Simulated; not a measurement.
## TiC: element substitutions

The parent structure is TiC in the rock salt structure (space group Fm-3m, No. 225).

```
TiC
1.0
    0.00000     2.16390     2.16390
    2.16390     0.00000     2.16390
    2.16390     2.16390     0.00000
C Ti
1 1
Direct
  0.00000   0.00000   0.00000
  0.50000   0.50000   0.50000
```

Each row replaces one element on all its sites; cell and atoms are relaxed.

Level of theory: r2SCAN, PAW, cutoff 500 eV, spin-orbit coupling left out.

Candidates:
(a) C → Ge
(b) Ti → Hf
(c) C → Pb

For the base:

* **Volume per atom**: 10.13 Å³

Question: Order them by volume per atom, lowest first.

Answer: (b) Ti → Hf (12.49 Å³), (a) C → Ge (17.32 Å³), (c) C → Pb (22.99 Å³)

A substituted structure can be a hypothetical phase: it was relaxed in the symmetry of its start and not tested for stability. No spin polarisation for TiGe, TiC, HfC and TiPb.
